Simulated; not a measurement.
Start from PbZrO3 (space group R3c, No. 161; a hypothetical phase, not in the database extracts checked).

```xyz
10
Lattice="2.9560 1.7066 4.8991 -2.9560 1.7066 4.8991 0.0000 -3.4133 4.8991" Properties=species:S:1:pos:R:3 pbc="T T T"
Pb     0.0000     0.0000    10.4681
Pb     0.0000     0.0000     3.1194
Zr     0.0000     0.0000    14.4784
Zr     0.0000     0.0000     7.1298
O      1.5390    -0.6053     8.5850
O     -1.2937    -1.0302     8.5850
O     -0.2453     1.6354     8.5850
O      0.2453    -1.7778     6.1354
O     -1.6623     0.6765     6.1354
O      1.4170     1.1014     6.1354
```

Cartesian axes are those of the cell as printed.

Level of theory: Kohn–Sham DFT with the PBE functional, run with PAW and 420 eV plane waves, scalar-relativistic without spin-orbit coupling.

One thing is altered: every lattice vector is stretched by 1.60 %, atoms relaxed at fixed cell.

Predict the stress tensor and what it implies for the stiffness.

Stress of the strained cell less that of the base (GPa, compression positive):
```
  -3.96    0.00    0.00
   0.00   -3.96    0.00
   0.00    0.00   -2.64
```

Then B = −ΔP/(ΔV/V₀) with ΔV/V₀ = 0.0488 gives secant stiffness values (nonlinear terms included at this strain): B (at held cell shape, above the free-shape value) ≈ 72 GPa. In the stretched cell the atoms relax from R3c to R3m, losing the tilts of the oxygen octahedra, so this secant spans a structural change and isn't the small-strain bulk modulus of the R3c phase.

As a check, the harmonic strain energy −½ V₀ Δσ:ε is 7.8 meV/atom; the computed energy rise is 7.6 meV/atom.

Stability against distortions was not tested.
